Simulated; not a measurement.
Take AgI in the zinc blende structure (space group F-43m, No. 216; a = 6.628 Å) as the base. Axes: x, y, z lie along the cube axes.

The values are results of PBE, without spin-orbit coupling, not measurements.

For the base:

| Quantity | Value |
|---|---|
| Band gap | 1.34 eV |
| Valence-band top at Γ | 0.00, 0.00, 0.00 eV |
| Shortest interatomic distance | 2.870 Å |

It is then changed as follows: a free-standing slab of 7 layers (14 atoms, 2 a layer) is cut normal to [110], with 15 Å of vacuum and the in-plane cell held at bulk.

Estimate the effect on the band gap, excess energy per area of both faces, valence-band top at Γ, change of the spacing d23 from its bulk value of 2.343 Å and shortest interatomic distance.

The band gap rises by 0.27 eV to 1.61 eV; the excess energy per area of both faces (slab less bulk energy over the cell's area: twice a surface energy) is 0.15 J/m²; the valence-band top at Γ (three highest levels, from the VBM) goes from 0.00, 0.00, 0.00 eV to 0.00, -0.04, -0.14 eV; the change of the spacing d23 from its bulk value of 2.343 Å comes out as +1.4 %; the shortest interatomic distance decreases by 0.095 Å (2.870 Å → 2.775 Å).

The excess energy carries the mismatch between the slab's and the bulk's meshes. With I present, leaving out spin-orbit coupling can change the band edges. Stability against distortions was not tested.
